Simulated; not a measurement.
## A computed series for MnPt: response to strain

Base system: MnPt (space group P4/mmm, No. 123; a = 2.859 Å, c = 3.511 Å; ferromagnetic; relaxed with 0.1 eV smearing). Axes: x, y, z lie along a, b, c of the conventional cell.

Strains are applied to the cell and any free atomic positions relax.

Level of theory: PBEsol, PAW, cutoff 420 eV, no SOC.

Notes on the quantities. energy relative to the base: free energy F.

```
variant                         volume per atom  energy relative to the base  largest site moment
------------------------------  ---------------  ---------------------------  -------------------
base                                   14.35 Å³                   0 meV/atom              3.67 μB
isotropic strain −4.51 %               12.50 Å³                +159 meV/atom              2.96 μB
isotropic strain +0.78 %               14.69 Å³                +4.2 meV/atom              3.74 μB
uniaxial strain ε_yy = −5.56 %         13.56 Å³                 +40 meV/atom              3.36 μB
uniaxial strain ε_zz = −4.90 %         13.65 Å³                 +30 meV/atom              3.56 μB
tensor shear ε_xy = −3.94 %            14.33 Å³                          [?]              3.62 μB
```

What belongs in the blanks?


- tensor shear ε_xy = −3.94 %, energy relative to the base: +18 meV/atom

The magnetic state is the one reached from the starting moments; the real material's order can differ, and small cells can't hold many antiferromagnetic ones. No phonon test of stability was made.
